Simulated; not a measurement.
Consider AgRhO2 (space group R-3m, No. 166; a = 3.053 Å, c = 18.577 Å (hexagonal axes); a cell from a computed database, its experimental status unchecked). Axes: x lies along a and z along c of the hexagonal cell.

The change: biaxial strain −0.15 %, plane normal [001], relaxed out of plane (Cartesian); in-plane vectors clamped, the third vector and the atoms free.

Levels (PAW): PBEsol (420 eV, no SOC); HSE06 (420 eV, no spin-orbit coupling).

The geometry is relaxed with PBEsol.

- PBEsol band gap = 0.42 eV

Task: What does HSE06 give at this geometry for the band gap?

Result: The band gap grows by 1.69 eV (0.42 eV → 2.11 eV).

Single points use the geometry relaxed with PBEsol. HSE06 was sampled on its mesh, a few special points and the semilocal edge points, so its gap is an upper bound. Whether these cells are dynamically stable was not tested.
